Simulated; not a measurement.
Ni vacancy + Al vacancy in NiAl (Pm-3m). Computed with PBE, PAW (plane waves to 420 eV).

The input as run:

Input:
```yaml
crystal:
  lattice:
    - [8.67896853, 0.0, 0.0]
    - [0.0, 8.67896853, 0.0]
    - [0.0, 0.0, 8.67896853]
  atoms:
    - { symbol: Al, position: [0.1666172194, 0.1666172194, 0.49616065] }
    - { symbol: Ni, position: [-0.0028309868, -0.0028309868, 0.3424389732] }
    - { symbol: Al, position: [0.1609771444, 0.1609771444, 0.8476267912] }
    - { symbol: Ni, position: [0.0006890002, 0.0006890002, 0.6631891977] }
    - { symbol: Al, position: [0.1666172194, 0.49616065, 0.1666172194] }
    - { symbol: Ni, position: [-0.0028309868, 0.3424389732, -0.0028309868] }
    - { symbol: Al, position: [0.1655397553, 0.4990914474, 0.4990914474] }
    - { symbol: Ni, position: [0.0011808627, 0.3307569707, 0.3307569707] }
    - { symbol: Al, position: [0.1681496257, 0.4994508394, 0.8334029936] }
    - { symbol: Ni, position: [0.0014404065, 0.3306303229, 0.6694031113] }
    - { symbol: Al, position: [0.1609771444, 0.8476267912, 0.1609771444] }
    - { symbol: Ni, position: [0.0006890002, 0.6631891977, 0.0006890002] }
    - { symbol: Al, position: [0.1681496257, 0.8334029936, 0.4994508394] }
    - { symbol: Ni, position: [0.0014404065, 0.6694031113, 0.3306303229] }
    - { symbol: Al, position: [0.1627157668, 0.8375848208, 0.8375848208] }
    - { symbol: Ni, position: [0.0007621341, 0.6681964351, 0.6681964351] }
    - { symbol: Al, position: [0.49616065, 0.1666172194, 0.1666172194] }
    - { symbol: Ni, position: [0.3424389732, -0.0028309868, -0.0028309868] }
    - { symbol: Al, position: [0.4990914474, 0.1655397553, 0.4990914474] }
    - { symbol: Ni, position: [0.3307569707, 0.0011808627, 0.3307569707] }
    - { symbol: Al, position: [0.4994508394, 0.1681496257, 0.8334029936] }
    - { symbol: Ni, position: [0.3306303229, 0.0014404065, 0.6694031113] }
    - { symbol: Al, position: [0.4990914474, 0.4990914474, 0.1655397553] }
    - { symbol: Ni, position: [0.3307569707, 0.3307569707, 0.0011808627] }
    - { symbol: Al, position: [0.4984409038, 0.4984409038, 0.4984409038] }
    - { symbol: Ni, position: [0.331817278, 0.331817278, 0.331817278] }
    - { symbol: Al, position: [0.4986563444, 0.4986563444, 0.8354320512] }
    - { symbol: Ni, position: [0.3309759756, 0.3309759756, 0.6672176026] }
    - { symbol: Al, position: [0.4994508394, 0.8334029936, 0.1681496257] }
    - { symbol: Ni, position: [0.3306303229, 0.6694031113, 0.0014404065] }
    - { symbol: Al, position: [0.4986563444, 0.8354320512, 0.4986563444] }
    - { symbol: Ni, position: [0.3309759756, 0.6672176026, 0.3309759756] }
    - { symbol: Al, position: [0.5004530903, 0.8321049296, 0.8321049296] }
    - { symbol: Ni, position: [0.3324242074, 0.6668860716, 0.6668860716] }
    - { symbol: Al, position: [0.8476267912, 0.1609771444, 0.1609771444] }
    - { symbol: Ni, position: [0.6631891977, 0.0006890002, 0.0006890002] }
    - { symbol: Al, position: [0.8334029936, 0.1681496257, 0.4994508394] }
    - { symbol: Ni, position: [0.6694031113, 0.0014404065, 0.3306303229] }
    - { symbol: Al, position: [0.8375848208, 0.1627157668, 0.8375848208] }
    - { symbol: Ni, position: [0.6681964351, 0.0007621341, 0.6681964351] }
    - { symbol: Al, position: [0.8334029936, 0.4994508394, 0.1681496257] }
    - { symbol: Ni, position: [0.6694031113, 0.3306303229, 0.0014404065] }
    - { symbol: Al, position: [0.8354320512, 0.4986563444, 0.4986563444] }
    - { symbol: Ni, position: [0.6672176026, 0.3309759756, 0.3309759756] }
    - { symbol: Al, position: [0.8321049296, 0.5004530903, 0.8321049296] }
    - { symbol: Ni, position: [0.6668860716, 0.3324242074, 0.6668860716] }
    - { symbol: Al, position: [0.8375848208, 0.8375848208, 0.1627157668] }
    - { symbol: Ni, position: [0.6681964351, 0.6681964351, 0.0007621341] }
    - { symbol: Al, position: [0.8321049296, 0.8321049296, 0.5004530903] }
    - { symbol: Ni, position: [0.6668860716, 0.6668860716, 0.3324242074] }
    - { symbol: Al, position: [0.8373687428, 0.8373687428, 0.8373687428] }
    - { symbol: Ni, position: [0.6661999826, 0.6661999826, 0.6661999826] }
  host:
    repeats: [3, 3, 3]
    atoms:
      - { symbol: Al, position: [0.5, 0.5, 0.5] }
      - { symbol: Ni, position: [0.0, 0.0, 0.0] }
basis:
  ecutwfc: 420
  ecutrho_ratio: 4
  xc_grid: 2
kpoints:
  mp_grid: { grid: [4, 4, 4], shift: [0.5, 0.5, 0.5] }
hamiltonian:
  xc: pbe
  dispersion: none
  pseudopotentials: { kind: paw }
scf:
  n_extra_bands: 64
  occupations: { method: fermi_dirac, width: 0.05 }
checkpoint:
  read: qp0m0.run
  write: qp0m0.mesh.run
  write_every: 1000
  write_wavefunctions: false
output:
  forces: true
  eigenvalues: true
  eigenstates:
    kpoints:
      - [0.0, 0.0, 0.0]
    e_range: [-1.0, 1.0]
    localisation: true
```

Output (later SCF tables left out, long numbers rounded):

```
WARN dft: RAYON_NUM_THREADS=4 ignored (pool sized by the plan → 4); use --threads N
Pseudopotentials: kind: paw
Pseudopotential: Al, paw, valence charge 3
Pseudopotential: Ni, paw, valence charge 18
Functional definition: PBE
Crystal: 52 atoms, lattice volume = 653.739 Å³
Basis set: ecut = 420 eV, 12893 PW (Γ), exchange–correlation on 120×120×120 points (8 copies of the dense FFT grid, shifted against one another)
Bands: 337, of which v1, the nominal top of the filled ones, is band 273 counted from 1 (272 counted from 0)
Symmetry: 6 space group operations
Space group: R3m (ITA 160), of the structure as read, at distance tolerance 8.7e-5 Å
k-points: 10 of 64 (time reversal used)
Initial density: read from a saved state, or passed on in memory by an earlier SCF of this step, an earlier step, the calling program or the single point that …
Stability of the state it starts from, as read at its close in the unpolarized treatment …
Initial wavefunctions: pseudopotential atomic-orbital guess
Eigensolver: davidson
Functional: x = pbe(κ = 0.804, μ = 0.219515), c = pbe(β = 0.066725)
iter 1 solved again at ethr=3.35e-7 eV; its pass at ethr=3.10e-3 eV (dr2=1.83e-3 eV) is discarded
SCF iter   1: F=—  HF=-165839.611005 eV  |F-HF|=—  |Δ(HF+E_count)|=         —  Δρ=1.81e-6  dr2=5.44e-8  ethr=3.35e-7  ⟨swp⟩=5.2  Hψ=22980  notcnv=0  defer=13
all-band conjugate gradients solve this SCF's bands
preconditioner: auto → Kerker (q_TF=auto, 2.648 Å⁻¹)
SCF iter   2: F=—  HF=-165839.610676 eV  |F-HF|=—  |Δ(HF+E_count)|=   3.29e-4  Δρ=1.41e-6  dr2=4.32e-8  ethr=9.96e-12  ⟨swp⟩=9.8  Hψ=21436  notcnv=0
SCF iter   3: F=-165839.610676 eV  HF=-165839.610676 eV  |F-HF|=1.32e-8  |Δ(HF+E_count)|=   3.17e-9  Δρ=8.34e-7  dr2=1.71e-8  ethr=7.91e-12  ⟨swp⟩=2.0  Hψ=9207  notcnv=0
SCF 1 converged in 3 iterations: F = -165839.610676 eV  dr2 = 1.71e-8
NSCF: frozen V_eff on 1 k-points
SCF converged after 3 iterations
Free energy (F): -165839.610676 eV
Harris-Foulkes:  -165839.610676 eV  (|F-HF|=1.32e-8)
Internal energy: -165839.394212 eV  (E = F + TS)
E sigma→0 (E₀):  -165839.502444 eV
Entropy (-TS):   -0.216464 eV (-4.163 meV/atom)
Fermi energy:    13.042579 eV
--- Per-component energies (eV) ---
  E_band       = -9179.810307
  E_kinetic    = 8055.233225
  E_local      = -119441.600015  (includes V_loc(G=0)·N_el)
  E_nonlocal   = 16841.270015
  E_hartree    = 51456.643026
  E_xc         = -3268.591800
  E_vxc        = -3636.760483  (∫ρ·V_xc dr)
  E_paw        = -54608.828274  (= ΣΔE_a)
  E_vpaw       = -13911.248224  (= ΣTr[D̂ρ^β])
  E_aug_tail   = 0.012882  (compensation charges beyond the density's cutoff)
  E_ewald      = -64873.533270
  E_smearing   = -0.216464  (= −TS)
  E_closure    = 0.000000  (closes the sum)
  Σ components = -165839.610676   (vs F -165839.610676, Δ=0.00e0)
  [band-id]    e_kinetic+e_local+e_nonlocal+2·e_hartree+e_vxc+e_vpaw+e_augmentation_tail = -9179.806548   (vs E_band -9179.810307, Δ=3.76e-3)
--- Forces (eV/Å), atoms counted from 1 ---
  atom   1  Al    -0.00016740    -0.00016740     0.00009771
  atom   2  Ni     0.00035136     0.00035136    -0.00018295
  atom   3  Al     0.00009716     0.00009716     0.00020115
  atom   4  Ni    -0.00090163    -0.00090163     0.00038693
  atom   5  Al    -0.00016740     0.00009771    -0.00016740
  atom   6  Ni     0.00035136    -0.00018295     0.00035136
  atom   7  Al    -0.00018078     0.00002347     0.00002347
  atom   8  Ni     0.00052626     0.00007421     0.00007421
  atom   9  Al     0.00011589     0.00001949     0.00030085
  atom  10  Ni    -0.00101689     0.00087354    -0.00039935
  atom  11  Al     0.00009716     0.00020115     0.00009716
  atom  12  Ni    -0.00090163     0.00038693    -0.00090163
  atom  13  Al     0.00011589     0.00030085     0.00001949
  atom  14  Ni    -0.00101689    -0.00039935     0.00087354
  atom  15  Al    -0.00020355     0.00030537     0.00030537
  atom  16  Ni    -0.00050976     0.00024641     0.00024641
  atom  17  Al     0.00009771    -0.00016740    -0.00016740
  atom  18  Ni    -0.00018295     0.00035136     0.00035136
  atom  19  Al     0.00002347    -0.00018078     0.00002347
  atom  20  Ni     0.00007421     0.00052626     0.00007421
  atom  21  Al     0.00001949     0.00011589     0.00030085
  atom  22  Ni     0.00087354    -0.00101689    -0.00039935
  atom  23  Al     0.00002347     0.00002347    -0.00018078
  atom  24  Ni     0.00007421     0.00007421     0.00052626
  atom  25  Al    -0.00010830    -0.00010830    -0.00010830
  atom  26  Ni    -0.00135201    -0.00135201    -0.00135201
  atom  27  Al    -0.00053494    -0.00053494     0.00004942
  atom  28  Ni     0.00055973     0.00055973    -0.00109876
  atom  29  Al     0.00001949     0.00030085     0.00011589
  atom  30  Ni     0.00087354    -0.00039935    -0.00101689
  atom  31  Al    -0.00053494     0.00004942    -0.00053494
  atom  32  Ni     0.00055973    -0.00109876     0.00055973
  atom  33  Al    -0.00095337     0.00017721     0.00017721
  atom  34  Ni     0.00015060     0.00106436     0.00106436
  atom  35  Al     0.00020115     0.00009716     0.00009716
  atom  36  Ni     0.00038693    -0.00090163    -0.00090163
  atom  37  Al     0.00030085     0.00011589     0.00001949
  atom  38  Ni    -0.00039935    -0.00101689     0.00087354
  atom  39  Al     0.00030537    -0.00020355     0.00030537
  atom  40  Ni     0.00024641    -0.00050976     0.00024641
  atom  41  Al     0.00030085     0.00001949     0.00011589
  atom  42  Ni    -0.00039935     0.00087354    -0.00101689
  atom  43  Al     0.00004942    -0.00053494    -0.00053494
  atom  44  Ni    -0.00109876     0.00055973     0.00055973
  atom  45  Al     0.00017721    -0.00095337     0.00017721
  atom  46  Ni     0.00106436     0.00015060     0.00106436
  atom  47  Al     0.00030537     0.00030537    -0.00020355
  atom  48  Ni     0.00024641     0.00024641    -0.00050976
  atom  49  Al     0.00017721     0.00017721    -0.00095337
  atom  50  Ni     0.00106436     0.00106436     0.00015060
  atom  51  Al     0.00029675     0.00029675     0.00029675
  atom  52  Ni     0.00049920     0.00049920     0.00049920
  max |Σ_I F_I| component: 3.80e-6 eV/Å
--- Band table (eV; the first three rows and the last of 10) ---
  k-point 0: bands = [bands 262 to 283 of 337] ["12.5004", "12.5004", "12.7285", "12.7612", "12.7612", "12.7831", "12.9178", "12.9178", "12.9692", "13.0270", "13.0270", "13.2434", "13.4207", "13.4207", "13.5985", "13.6344", "13.7726", "13.7726", "14.0326", "14.0326", "14.1697", "14.3379"]
  k-point 1: bands = [bands 262 to 283 of 337] ["12.4447", "12.4771", "12.4842", "12.5697", "12.6681", "12.8114", "12.8612", "12.8785", "12.9298", "13.0241", "13.0287", "13.1178", "13.2972", "13.3276", "13.4182", "13.4182", "13.5840", "13.6042", "13.6950", "13.8074", "13.8137", "13.9506"]
  k-point 2: bands = [bands 262 to 283 of 337] ["12.4381", "12.4786", "12.4931", "12.5670", "12.6764", "12.8154", "12.8678", "12.8750", "12.9510", "12.9936", "13.0808", "13.1444", "13.2573", "13.2840", "13.3920", "13.4334", "13.5948", "13.6600", "13.6626", "13.7632", "13.8272", "13.9232"]
  k-point 9: bands = [bands 262 to 283 of 337] ["12.3339", "12.3523", "12.3966", "12.4372", "12.5297", "12.5465", "12.5661", "12.5700", "12.5875", "12.6031", "12.6046", "12.6239", "12.6690", "12.6760", "12.7920", "12.9009", "12.9765", "14.4603", "14.7945", "14.7987", "14.9001", "14.9334"]
```
